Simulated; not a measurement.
Report: SrTiO₃ (Pm-3m), uniaxial stress along [001]

Cell and atoms are relaxed with PBEsol to each stress (compression positive); bands and masses by PBEsol with spin-orbit coupling, rigid bands (plane waves, PAW). Strains are changes of length against the unloaded cell.

```
SrTiO3
1.0
    3.89113     0.00000     0.00000
    0.00000     3.89113     0.00000
    0.00000     0.00000     3.89113
Sr Ti O
1 1 3
Direct
  0.00000   0.00000   0.00000
  0.50000   0.50000   0.50000
  0.50000   0.00000   0.50000
  0.00000   0.50000   0.50000
  0.50000   0.50000   0.00000
```

| stress (GPa) | strain [001] (%) | strain [100] (%) | gap (eV) | mₑ* [001] | mₑ* [100] | mₕ* [001] | mₕ* [100] |
|---|---|---|---|---|---|---|---|
| -2.00 | 0.68 | -0.15 | 1.817 | 0.58 | 0.70 | 2.5 | 1.61 |
| -1.00 | 0.34 | -0.08 | 1.827 | 0.61 | 0.68 | 2.1 | 1.72 |
| 0 | 0 | 0 | 1.837 | 0.65 | 0.65 | 1.86 | 1.86 |
| 1.00 | -0.33 | 0.07 | 1.834 | 0.70 | 0.63 | 1.66 | 1.92 |
| 2.00 | -0.64 | 0.15 | 1.833 | 0.77 | 0.60 | 1.52 | 1.98 |

[001] is the direction of the load; [010] strains as [100]. Masses are conductivity masses at 300 K in electron masses.

**Question.** From the two loads next to zero, find the Young modulus and the ratio of transverse to axial strain.

**Answer.** Between -1.00 and 1.00 GPa the strain along [001] changes by -0.67 % and that along [100] by 0.15 %. The modulus is 2.00/0.0067 = 300 GPa and the ratio of the strains 0.22 (PBEsol, atoms relaxed). Along [001] C₁₁ = E(1 − ν)/((1 + ν)(1 − 2ν)) and C₁₂ = C₁₁ν/(1 − ν), which gives C₁₁ ≈ 340 GPa and C₁₂ ≈ 99 GPa.

**Question.** How fast does the gap move on either side of zero load?

**Answer.** Under tension, (1.817 − 1.837) eV over -2.00 GPa = 10 meV/GPa, or about -2.9 eV per unit strain; under compression, (1.833 − 1.837) eV over 2.00 GPa = -2 meV/GPa, or about 0.6 eV per unit strain. The two slopes part by 12 meV/GPa; gaps are resolved to about 0.01 eV, which allows 10 meV/GPa, so they differ.

**Question.** Take the carrier density and the relaxation time as fixed, so that ρ ∝ m*. What gauge factor (Δρ/ρ)/ε follows for current along [001] at the loads next to zero?

**Answer.** holes at -1.00 GPa: (2.1/1.86 − 1)/0.0034 ≈ 38. These are means over a finite load; the small-strain gauge factor differs, most where the load has already emptied the upper valleys or bands. Carriers and loads whose mass moves by under 12 % aren't resolved and aren't listed. The change of shape, which adds a term of order 1 to 2, and that of the scattering between valleys or bands are left out.

Masses are those of dilute carriers in rigid bands with one relaxation time, without polarons. Third decimals of gaps are kept for the arithmetic. Every relaxation keeps the starting phase (space group P4/mmm under this load), so a transition, a distortion that breaks the symmetry or fracture can't show.
